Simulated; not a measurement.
Response to strain in MgF2

Consider MgF2 in the rutile structure (space group P4_2/mnm, No. 136).

```xyz
6
Lattice="4.6220 0.0000 0.0000 0.0000 4.6220 0.0000 0.0000 0.0000 3.0462" Properties=species:S:1:pos:R:3 pbc="T T T"
Mg     0.0000     0.0000     0.0000
Mg     2.3110     2.3110     1.5231
F      1.4002     1.4002     0.0000
F      3.7112     0.9108     1.5231
F      0.9108     3.7112     1.5231
F      3.2217     3.2217     0.0000
```

Cartesian axes are those of the cell as printed.

Strains are applied to the cell and any free atomic positions relax; under biaxial strain the out-of-plane vector relaxes too; under stress the whole cell relaxes.

Computed with r2SCAN, PAW, 500 eV (without spin-orbit coupling).

Notes on the quantities. energy relative to the base: free energy F.

```json
[
 {"change": "base", "shortest interatomic distance": "3.742 bohr", "energy relative to the base": "0 meV/atom"},
 {"change": "biaxial strain −0.51 %, plane normal [001], relaxed out of plane", "shortest interatomic distance": "3.724 bohr", "energy relative to the base": "–"},
 {"change": "isotropic strain −5.62 %", "shortest interatomic distance": "3.503 bohr", "energy relative to the base": "+123 meV/atom"},
 {"change": "isotropic strain −3.51 %", "shortest interatomic distance": "3.590 bohr", "energy relative to the base": "+45 meV/atom"},
 {"change": "uniaxial strain ε_zz = +2.60 %", "shortest interatomic distance": "3.754 bohr", "energy relative to the base": "+4.5 meV/atom"},
 {"change": "uniaxial strain ε_zz = +3.00 %", "shortest interatomic distance": "3.756 bohr", "energy relative to the base": "+6.0 meV/atom"},
 {"change": "uniaxial stress, 0.5 GPa compression along z", "shortest interatomic distance": "3.744 bohr", "energy relative to the base": "0.0 meV/atom"},
 {"change": "uniaxial stress, 5 GPa compression along x", "shortest interatomic distance": "3.713 bohr", "energy relative to the base": "+12 meV/atom"},
 {"change": "tensor shear ε_yz = +0.47 %", "shortest interatomic distance": "3.742 bohr", "energy relative to the base": "+0.2 meV/atom"}
]
```

Beyond what the load breaks, stability against distortions was not tested.
